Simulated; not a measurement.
## GaAs, response to strain

Start from GaAs in the zinc blende structure (space group F-43m, No. 216; a = 5.746 Å). Axes: x, y, z lie along the cube axes.

Strains are applied to the cell and any free atomic positions relax; under biaxial strain the out-of-plane vector relaxes too.

Method: PBE (PAW, scalar-relativistic without spin-orbit coupling).

| biaxial strain, plane normal [111], relaxed out of plane (%) | out-of-plane strain (%) |
|---|---|
| -2.5 | 1.08 |
| -2.08 | 0.89 |
| -1.67 | ? |
| -1.25 | 0.52 |
| -0.83 | 0.34 |
| -0.42 | 0.17 |
| 0 | 0.00 |

Q: Fit ε⊥ = −νε + γε² (strains in %) to the rows shown and predict the withheld row.

A: Least squares on the printed values gives ν = 0.40 (the biaxial Poisson response) and γ = 0.013 (largest residual 0.00 %); this predicts 0.70 %, and the run gives 0.71 %, in agreement.

No phonon test of stability was made.
